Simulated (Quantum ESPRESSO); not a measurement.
Input and output of a self-consistent single point for In5Bi3 (I4/mcm, 16 atoms in the cell) (Quantum ESPRESSO)

Method of the run: LDA (PW92), PseudoDojo standard norm-conserving (LDA) pseudopotentials (plane waves; Quantum ESPRESSO).

This input was run:

```fortran
&control
    calculation = 'scf',
    prefix = 'in5bi3',
    outdir = './work',
    pseudo_dir = './',
    verbosity = 'high',
    tprnfor = .true.,
    tstress = .true.,
/
&system
    ibrav = 0,
    nat = 16,
    ntyp = 2,
    ecutwfc = 70,
    occupations = 'smearing',
    smearing = 'methfessel-paxton',
    degauss = 0.0147,
/
&electrons
    conv_thr = 1.0d-10,
    mixing_beta = 0.7,
/
ATOMIC_SPECIES
Bi   208.9804  Bi.upf
In   114.8180  In.upf
ATOMIC_POSITIONS angstrom
Bi   -1.29959948    2.88725452    6.21316500
Bi    1.29959948    2.88725452    0.00000000
Bi    5.48645348    1.29959948    0.00000000
Bi    2.88725452    1.29959948    6.21316500
In    1.21669977    5.40355377    2.05034445
In    2.97015423    1.21669977    2.05034445
In   -1.21669977    2.97015423    2.05034445
In    5.40355377   -1.21669977    2.05034445
In    1.21669977    2.97015423    4.16282055
In    2.97015423   -1.21669977    4.16282055
In   -1.21669977    5.40355377    4.16282055
In    5.40355377    1.21669977    4.16282055
In    0.00000000    0.00000000    0.00000000
In    0.00000000    0.00000000    6.21316500
Bi    0.00000000    0.00000000    3.10658250
Bi    0.00000000    0.00000000    9.31974750
K_POINTS automatic
3 3 3  0 0 0
CELL_PARAMETERS angstrom
  -4.18685400     4.18685400     6.21316500
   4.18685400    -4.18685400     6.21316500
   4.18685400     4.18685400    -6.21316500
```

Log, with long lists cut:

```
     Message from routine setup:
     using ibrav=0 with symmetry is DISCOURAGED, use correct ibrav instead
     G-vector sticks info
     --------------------
     sticks:   dense  smooth     PW     G-vecs:    dense   smooth      PW
     Sum        5865    5865   1579               232567   232567   32397

     bravais-lattice index     =            0
     lattice parameter (alat)  =      16.2190  a.u.
     unit-cell volume          =    2939.9850 (a.u.)^3
     number of atoms/cell      =           16
     number of atomic types    =            2
     number of electrons       =       220.00
     number of Kohn-Sham states=          132
     kinetic-energy cutoff     =      70.0000  Ry
     charge density cutoff     =     280.0000  Ry
     scf convergence threshold =      1.0E-10
     mixing beta               =       0.7000
     number of iterations used =            8  plain     mixing
     Exchange-correlation= SLA  PW   NOGX NOGC
                           (   1   4   0   0   0   0   0)

     crystal axes: (cart. coord. in units of alat)
               a(1) = (  -0.487824   0.487824   0.723916 )
               a(2) = (   0.487824  -0.487824   0.723916 )
               a(3) = (   0.487824   0.487824  -0.723916 )

     reciprocal axes: (cart. coord. in units 2 pi/alat)
               b(1) = (  0.000000  1.024959  0.690687 )
               b(2) = (  1.024959  0.000000  0.690687 )
               b(3) = (  1.024959  1.024959  0.000000 )

     ./Bi.upf
     Pseudo is Norm-conserving + core correction, Zval = 15.0
     Using radial grid of 1456 points,  8 beta functions with:

     ./In.upf
     Pseudo is Norm-conserving + core correction, Zval = 13.0
     Using radial grid of 1894 points,  6 beta functions with:

     atomic species   valence    mass     pseudopotential
     Bi               15.00   208.98040     Bi( 1.00)
     In               13.00   114.81800     In( 1.00)

   [... lines left out ...]
        11        In     tau(  11) = (  0.9803000  0.1897000  0.5000000  )
        12        In     tau(  12) = (  0.4803000  0.9803000  0.7906000  )
        13        In     tau(  13) = (  0.0000000  0.0000000  0.0000000  )
        14        In     tau(  14) = (  0.5000000  0.5000000  0.0000000  )
        15        Bi     tau(  15) = (  0.2500000  0.2500000  0.0000000  )
        16        Bi     tau(  16) = (  0.7500000  0.7500000  0.0000000  )

     number of k points=     6  Methfessel-Paxton smearing, width (Ry)=  0.0147
                       cart. coord. in units 2pi/alat
        k(    1) = (   0.0000000   0.0000000   0.0000000), wk =   0.0740741
        k(    2) = (   0.3416531   0.3416531   0.0000000), wk =   0.2962963
        k(    3) = (   0.3416531   0.0000000   0.2302291), wk =   0.5925926
        k(    4) = (   0.6833062   0.3416531   0.2302291), wk =   0.5925926
        k(    5) = (  -0.0000000  -0.0000000   0.4604583), wk =   0.1481481
        k(    6) = (  -0.0000000   0.6833062  -0.0000000), wk =   0.2962963

     Dense  grid:   232567 G-vectors     FFT dimensions: (  90,  90,  90)

     Initial potential from superposition of free atoms

     starting charge     219.9669, renormalised to     220.0000
     Self-consistent Calculation

     iteration #  1     ecut=    70.00 Ry     beta= 0.70
     Davidson diagonalization with overlap

---- Real-time Memory Report at c_bands before calling an iterative solver
           771 MiB given to the printing process from OS
           694 MiB allocation reported by mallinfo(arena+hblkhd)
------------------
     ethr =  1.00E-02,  avg # of iterations =  3.3

     Threshold (ethr) on eigenvalues was too large:
     Diagonalizing with lowered threshold

     Davidson diagonalization with overlap

---- Real-time Memory Report at c_bands before calling an iterative solver
           952 MiB given to the printing process from OS
           705 MiB allocation reported by mallinfo(arena+hblkhd)
------------------
     ethr =  3.90E-05,  avg # of iterations =  8.8

     total energy              =   -2305.00363716 Ry
     estimated scf accuracy    <       0.09530570 Ry

     iteration #  2     ecut=    70.00 Ry     beta= 0.70
     Davidson diagonalization with overlap

   [... lines left out ...]
------------------
     ethr =  2.25E-05,  avg # of iterations =  2.5

     total energy              =   -2305.02745973 Ry
     estimated scf accuracy    <       0.03092989 Ry

   [... 7 blocks of this kind left out ...]

     iteration # 11     ecut=    70.00 Ry     beta= 0.70
     Davidson diagonalization with overlap

---- Real-time Memory Report at c_bands before calling an iterative solver
          1060 MiB given to the printing process from OS
           821 MiB allocation reported by mallinfo(arena+hblkhd)
------------------
     ethr =  1.11E-12,  avg # of iterations =  4.2

     total energy              =   -2305.03341180 Ry
     estimated scf accuracy    <          2.3E-10 Ry

     iteration # 12     ecut=    70.00 Ry     beta= 0.70
     Davidson diagonalization with overlap

---- Real-time Memory Report at c_bands before calling an iterative solver
          1060 MiB given to the printing process from OS
           821 MiB allocation reported by mallinfo(arena+hblkhd)
------------------
     ethr =  1.05E-13,  avg # of iterations =  3.2
     End of self-consistent calculation

          k = 0.0000 0.0000 0.0000 ( 29063 PWs)   bands (ev):

   -11.6110 -11.6067 -11.6065 -11.6064 -11.6064 -11.6058 -11.5946 -11.5946
   -11.5940 -11.5940 -11.4645 -11.4631 -11.4610 -11.4608 -11.4486 -11.4486
   -11.4457 -11.4457 -11.4378 -11.4309 -11.4293 -11.4267 -11.4267 -11.4255
   -11.4235 -11.4232 -11.4232 -11.4204 -11.4125 -11.4125  -3.6130  -3.5667
    -3.5487  -3.5451  -3.5286  -3.5286  -3.5274  -3.5017  -3.5017  -3.4981
    -3.4883  -3.4795  -3.4785  -3.4785  -3.4627  -3.4541  -3.4484  -3.4380
    -3.4300  -3.4300  -3.4203  -3.4140  -3.4140  -3.4120  -3.4063  -3.3882
    -3.3882  -3.3865  -3.3773  -3.3773  -3.3683  -3.3455  -3.3455  -3.3418
    -3.3376  -3.3329  -3.3288  -3.3267  -3.3267  -3.3220  -3.3093  -3.3093
    -3.3073  -3.2636  -3.2636  -3.2554  -3.2515  -3.2284  -3.2268  -3.2268
    -1.2233   0.1100   0.3356   0.3947   0.3947   0.4810   4.3796   4.5795
     4.7712   4.7712   4.9945   5.0801   5.3936   5.6147   5.6147   7.0325
     8.8657   8.8657   9.1135   9.1664   9.3624   9.5642   9.9401   9.9401
    10.3938  10.4808  10.4808  11.2890  11.3392  11.3392  11.6072  11.6072
    11.6735  12.3259  12.3877  12.8559  13.0031  13.2220  13.2793  13.2793
    13.3669  13.3814  13.3814  13.5774  13.7930  13.8460  13.8460  13.8776
    13.8776  14.0438  14.4453  14.8231

     occupation numbers
     1.0000   1.0000   1.0000   1.0000   1.0000   1.0000   1.0000   1.0000
     1.0000   1.0000   1.0000   1.0000   1.0000   1.0000   1.0000   1.0000
     1.0000   1.0000   1.0000   1.0000   1.0000   1.0000   1.0000   1.0000
     1.0000   1.0000   1.0000   1.0000   1.0000   1.0000   1.0000   1.0000
     1.0000   1.0000   1.0000   1.0000   1.0000   1.0000   1.0000   1.0000
     1.0000   1.0000   1.0000   1.0000   1.0000   1.0000   1.0000   1.0000
     1.0000   1.0000   1.0000   1.0000   1.0000   1.0000   1.0000   1.0000
     1.0000   1.0000   1.0000   1.0000   1.0000   1.0000   1.0000   1.0000
     1.0000   1.0000   1.0000   1.0000   1.0000   1.0000   1.0000   1.0000
     1.0000   1.0000   1.0000   1.0000   1.0000   1.0000   1.0000   1.0000
   [... lines left out ...]
     the Fermi energy is    10.9539 ev
!    total energy              =   -2305.03341180 Ry
   [... lines left out ...]
     atom    4 type  1   force =    -0.00258968    0.00258968    0.00000000
     atom    5 type  2   force =    -0.00190802   -0.00190802    0.00112026
     atom    6 type  2   force =     0.00190802   -0.00190802    0.00112026
     atom    7 type  2   force =     0.00190802    0.00190802    0.00112026
     atom    8 type  2   force =    -0.00190802    0.00190802    0.00112026
     atom    9 type  2   force =    -0.00190802    0.00190802   -0.00112026
     atom   10 type  2   force =     0.00190802    0.00190802   -0.00112026
     atom   11 type  2   force =     0.00190802   -0.00190802   -0.00112026
     atom   12 type  2   force =    -0.00190802   -0.00190802   -0.00112026
     atom   13 type  2   force =    -0.00000000    0.00000000   -0.00000000
     atom   14 type  2   force =     0.00000000    0.00000000   -0.00000000
     atom   15 type  1   force =    -0.00000000    0.00000000    0.00000000
     atom   16 type  1   force =     0.00000000   -0.00000000    0.00000000

     Total force =     0.011043     Total SCF correction =     0.000008

          total   stress  (Ry/bohr**3)                   (kbar)     P=       -6.68
  -0.00008827   0.00000000   0.00000000          -12.98        0.00        0.00
   0.00000000  -0.00008827   0.00000000            0.00      -12.98        0.00
   0.00000000   0.00000000   0.00004031            0.00        0.00        5.93

   JOB DONE.
```

The run converged in 12 iterations.

The starting cell comes from a database of published, mostly measured structures (it also holds non-ambient and calculated ones), without a prior relaxation at this level. Its lattice was rescaled by a random factor within 2.5 % of one.

Cost on one core of a shared machine: roughly 20 min.
